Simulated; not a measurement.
Surface energy of the (111) surface of rock-salt NbN (a high-symmetry phase, unstable at 0 K and held by its symmetry) in its 1x1 cell (cut with top plane Nb, bottom plane N), outermost plane spacing 1.28 Å in the ideal cut, worked from total energies, which count from the potentials' own zero.

Calculation: r2SCAN, at the PBE geometry (plane waves to 500 eV, PAW).

Model: 10-atom slab, N5Nb5, 11.5 Å thick at the start, 14x14x1 mesh, Fermi-Dirac 0.1 eV, dipole correction, single point; on the structure that PBE left under its start's symmetry; no spin, no spin-orbit, no U.

```csv
quantity,value
"slab, N5Nb5",-24750.8516 eV
"bulk cell, NNb, on the slab's in-plane mesh",-4950.6533 eV
area of one face,8.466 Å²
```

### Question
What surface energy follows, as the mean over the slab's two faces?

### Answer
the slab holds N = 5 bulk cells, so E(slab) − N·E(bulk) = 2.415 eV. Divided by 2A = 16.93 Å² this is 142.6 meV/Å², and with 1 eV/Å² = 16.02 J/m², γ = 2.28 J/m².
